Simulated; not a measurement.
One hole is added to a 64-atom supercell of NaBr (Fm-3m) at the PBE lattice constants (nearest periodic image 12.1 Å away), Γ point only, in the program (plane waves, PAW). It is computed spread over the relaxed neutral cell, and relaxed from a start on Br (pair of anions drawn together). No finite-size correction and no spin-orbit coupling are applied, the total moment is held at 1 μB, one start was tried, and the states were not tested for lower ones. Under PBE, r2SCAN the spread carrier fills degenerate band-edge levels in part. The HSE06 run is left out, since the program doubted its electronic state.

Predict for PBE, r2SCAN whether the hole stays self-trapped, with the trapping energy and the site moment.

PBE: the carrier spreads out and no small polaron survives. r2SCAN: the carrier spreads out and no small polaron survives.

```csv
functional,E(relaxed) − E(spread) (eV),largest site moment (μB),sites sharing the spin,largest ionic move (Å),anion pair distance (Å)
PBE,0.00,0.03 (Br),32.4,0.00,4.26
r2SCAN,0.00,0.03 (Br),32.2,0.00,4.26
```

Processor time of the three steps on one machine, over the cheapest level (rough): PBE 1.0, r2SCAN 3.

The PAW data sets were generated under PBE and serve the other functionals too.

The program is a quantum-chemistry and plane-wave code.
